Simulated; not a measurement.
Base system: KTaO₃ in the cubic perovskite structure (space group Pm-3m, No. 221; a = 4.023 Å). Axes: x, y, z lie along the cube axes.

The values are results of PBE, PAW, 420 eV (spin-orbit coupling left out), earlier PAW set, not measurements.

Base values:

```
Item                   Result
-------------------  --------
Band gap              2.17 eV
Smallest direct gap   2.81 eV
Pressure             0.00 GPa
```

Perturbation: a pure shear with ε_xy = ε_yx = -0.0040, atoms relaxed at fixed cell.

**Question.** What happens to the band gap?

**Answer.** The band gap falls by 0.01 eV (2.17 eV → 2.16 eV).

**Question.** Estimate the effect on the smallest direct gap.

**Answer.** The smallest direct gap drops by 0.03 eV (2.81 eV → 2.78 eV).

**Question.** Predict the new energy relative to the base.

**Answer.** The energy hardly moves.

**Question.** Predict the new pressure.

**Answer.** The pressure (mean of the normal stresses, compression positive) stays essentially unchanged (0.00 GPa against 0.01 GPa).

With Ta present, leaving out spin-orbit coupling can change the band edges. The cells carry an imposed strain or load. Stability against distortions was not tested.
